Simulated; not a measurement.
H on the 1x1 (110) surface of zinc-blende GaAs (cut with top plane As + Ga), one in a 2x1 cell, started at the site 'top Ga'

These are r2SCAN, at the PBE geometry and the start's symmetry (plane waves to 500 eV, PAW) values and carry that method's errors.

Slab: 21 atoms, 8.6 Å thick at the start under the adsorbate (thin: gaps and levels are the slab's own); k 3x4x1, smearing 0.01 eV, dipole-corrected; single point; on the structure that PBE left under its start's symmetry; spin-polarised, ending with about 0.8 μB a cell, a value that depends on the mesh; orders that need a larger cell were not tried, no spin-orbit, no U, no dispersion correction. The slab shows no gap on its mesh. The program's check for a lower electronic state was not made.

| Property | Value |
|---|---|
| adsorption energy against ½ H2(g) at the same level | 0.85 eV |
| change of the step from the bottom to the top vacuum level, against the clean slab | 0.47 eV |
| height of the binding atom over the mean of the host atoms within 0.3 Å of the top one | 1.182 Å |
| nearest host atoms of the binding atom | Ga at 1.57 Å, As at 3.34 Å, As at 3.42 Å |
| note | the adsorbate left its starting site by 1.4 Å |

A negative adsorption energy means that the adsorbate is more stable on the surface than in its reference.
